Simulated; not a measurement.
Starting geometry of a relaxation of a model of amorphous Ge$_{28}$Se$_{28}$Sn$_{3}$, as a machine-learned potential (CHGNet) left it. It is a model cell: composition and starting density were chosen by hand, and all elements were melted together.

```yaml
crystal:
  lattice:
    - [11.47528, 0.00000, 0.00000]
    - [0.00000, 11.47528, 0.00000]
    - [0.00000, 0.00000, 11.47528]
  atoms:
    - { symbol: Ge, position: [0.38550, 0.94350, 0.11908] }
    - { symbol: Ge, position: [0.74352, 0.43665, 0.92325] }
    - { symbol: Ge, position: [0.48602, 0.32410, 0.42782] }
    - { symbol: Ge, position: [0.15305, 0.04381, 0.26250] }
    - { symbol: Ge, position: [0.30771, 0.46263, 0.05087] }
    - { symbol: Ge, position: [0.89458, 0.95203, 0.75227] }
    - { symbol: Ge, position: [0.64865, 0.94810, 0.67356] }
    - { symbol: Ge, position: [0.87936, 0.16578, 0.33627] }
    - { symbol: Ge, position: [0.72436, 0.34147, 0.23879] }
    - { symbol: Ge, position: [0.84115, 0.92394, 0.48033] }
    - { symbol: Ge, position: [0.23251, 0.73090, 0.22042] }
    - { symbol: Ge, position: [0.46802, 0.68110, 0.84457] }
    - { symbol: Ge, position: [0.39657, 0.79730, 0.67301] }
    - { symbol: Ge, position: [0.31827, 0.43636, 0.70521] }
    - { symbol: Ge, position: [0.96476, 0.69340, 0.47344] }
    - { symbol: Ge, position: [0.68765, 0.06919, 0.98140] }
    - { symbol: Ge, position: [0.45608, 0.27660, 0.15377] }
    - { symbol: Ge, position: [0.93407, 0.17546, 0.98611] }
    - { symbol: Ge, position: [0.52123, 0.93358, 0.95564] }
    - { symbol: Ge, position: [0.66271, 0.78581, 0.45885] }
    - { symbol: Ge, position: [0.64096, 0.15405, 0.17292] }
    - { symbol: Ge, position: [0.21664, 0.15512, 0.92790] }
    - { symbol: Ge, position: [0.65353, 0.94687, 0.25298] }
    - { symbol: Ge, position: [0.03112, 0.65064, 0.89093] }
    - { symbol: Ge, position: [0.69823, 0.58932, 0.36547] }
    - { symbol: Ge, position: [0.26112, 0.60006, 0.57967] }
    - { symbol: Ge, position: [0.19285, 0.38864, 0.35718] }
    - { symbol: Ge, position: [0.54934, 0.59835, 0.61161] }
    - { symbol: Se, position: [0.03176, 0.12955, 0.76397] }
    - { symbol: Se, position: [0.59151, 0.50529, 0.19779] }
    - { symbol: Se, position: [0.87476, 0.38129, 0.08347] }
    - { symbol: Se, position: [0.74933, 0.12279, 0.51101] }
    - { symbol: Se, position: [0.66965, 0.43507, 0.52508] }
    - { symbol: Se, position: [0.07313, 0.17109, 0.44002] }
    - { symbol: Se, position: [0.72027, 0.22142, 0.82901] }
    - { symbol: Se, position: [0.37730, 0.10542, 0.27885] }
    - { symbol: Se, position: [0.06150, 0.79819, 0.73604] }
    - { symbol: Se, position: [0.61942, 0.74143, 0.97217] }
    - { symbol: Se, position: [0.49391, 0.92703, 0.51871] }
    - { symbol: Se, position: [0.13998, 0.50999, 0.18281] }
    - { symbol: Se, position: [0.50853, 0.46667, 0.81492] }
    - { symbol: Se, position: [0.86381, 0.94400, 0.96958] }
    - { symbol: Se, position: [0.07068, 0.49897, 0.52256] }
    - { symbol: Se, position: [0.17683, 0.89693, 0.08152] }
    - { symbol: Se, position: [0.11682, 0.20681, 0.11425] }
    - { symbol: Se, position: [0.34871, 0.96937, 0.80268] }
    - { symbol: Se, position: [0.19177, 0.37623, 0.87215] }
    - { symbol: Se, position: [0.15268, 0.80640, 0.40472] }
    - { symbol: Se, position: [0.88029, 0.95050, 0.26633] }
    - { symbol: Se, position: [0.28281, 0.65802, 0.94664] }
    - { symbol: Se, position: [0.71813, 0.73112, 0.67010] }
    - { symbol: Se, position: [0.37185, 0.51654, 0.40035] }
    - { symbol: Se, position: [0.90518, 0.50873, 0.78366] }
    - { symbol: Se, position: [0.88455, 0.62772, 0.28555] }
    - { symbol: Se, position: [0.35856, 0.25251, 0.60670] }
    - { symbol: Se, position: [0.44831, 0.78703, 0.24355] }
    - { symbol: Sn, position: [0.17325, 0.98453, 0.59155] }
    - { symbol: Sn, position: [0.46923, 0.20162, 0.82993] }
    - { symbol: Sn, position: [0.91275, 0.30585, 0.62176] }
```

Calculation: PBE-D3(BJ), scalar-relativistic without spin-orbit coupling, PAW (unnamed code default set, large-core Se) (plane waves to 420 eV). Sampling: one k-point at (1/4, 1/4, 1/4); Fermi-Dirac width 0.05 eV; no spin polarisation. The cell may change its volume and shape.

Neighbours within Ge-Ge 2.85 Å, Ge-Se 2.92 Å, Ge-Sn 3.11 Å, Se-Se 2.76 Å, Se-Sn 3.11 Å, Sn-Sn 3.34 Å count as bonded.

Question: What does the relaxation do?

Answer: The energy falls by 90 meV/atom in 44 steps, and the largest force component goes from 1.07 to 0.019 eV/Å. The run converged. The volume changes by -1.3 %, to 1491.5 Å³ (the energy change holds a step of up to some meV/atom where a fresh plane-wave basis is taken at the new cell). Stress components of up to 0.0 GPa stay. Mean coordination at one set of cut-offs (metal atoms count anions alone where O, N, F or Cl are present): Ge 3.25 to 3.46, Se 2.96 to 2.93, Sn 4.00 to 3.67.

Question: How do the atoms move (Å, apart from the cell's own change and a common shift)?

Answer: 
```
atom     dx     dy     dz
----  -----  -----  -----
Ge18   0.62   1.33  -0.68
Ge22   0.87  -0.04   1.32
Ge9    0.75   1.00  -0.18
Ge19   0.66  -0.45   0.94
Se31  -0.15   0.94  -0.67
Ge2    0.13   0.23  -1.08
Se29   0.83  -0.41   0.47
Sn57   0.55   0.77   0.37
Ge13  -0.62   0.52  -0.60
Se56  -0.55  -0.81  -0.23
Ge8   -0.20   0.60  -0.75
Se43  -0.48  -0.49  -0.67
Se36  -0.06  -0.95   0.05
Se53   0.81  -0.38  -0.15
Se32  -0.01   0.66  -0.63
Se47   0.41  -0.38   0.72
Ge17  -0.17  -0.62   0.56
Se46   0.75  -0.37   0.17
Ge25  -0.71   0.38   0.01
Ge5    0.26   0.74   0.10
Ge10   0.32   0.71  -0.08
Ge26  -0.64  -0.24  -0.22
Se38  -0.32  -0.58   0.21
Ge7   -0.24   0.09   0.63
Ge15  -0.53  -0.39   0.01
Ge14  -0.46  -0.39   0.25
Se44  -0.45  -0.42   0.20
Ge11  -0.52  -0.25   0.24
Se54  -0.56   0.19  -0.22
Se30  -0.21  -0.49   0.29
Se33   0.27   0.52  -0.01
Se50  -0.43   0.09  -0.38
Ge4   -0.38  -0.43   0.08
Ge20   0.21   0.36   0.34
Se37  -0.17  -0.06  -0.50
Ge1   -0.24  -0.47  -0.08
Se55   0.32  -0.24   0.34
Se48  -0.26  -0.39   0.22
Ge3    0.31   0.00  -0.37
Sn59   0.18  -0.42  -0.15
Se39   0.29   0.34   0.12
Se34   0.03  -0.35   0.29
Ge24  -0.20   0.32  -0.20
Ge27  -0.02  -0.25  -0.34
Se45  -0.09  -0.17   0.37
Se51  -0.20   0.11   0.33
Ge12  -0.20   0.23  -0.23
Ge6    0.29   0.22   0.03
Se41  -0.27  -0.01  -0.24
Se52  -0.14  -0.17   0.27
Se35   0.09   0.04  -0.34
Sn58   0.17   0.05   0.25
Se42   0.25   0.15  -0.01
Ge16   0.26   0.07  -0.05
Se40  -0.18   0.09  -0.14
Ge21   0.22   0.01   0.03
Ge28  -0.20   0.03   0.03
Se49   0.04  -0.15   0.03
Ge23  -0.07  -0.05  -0.07
```
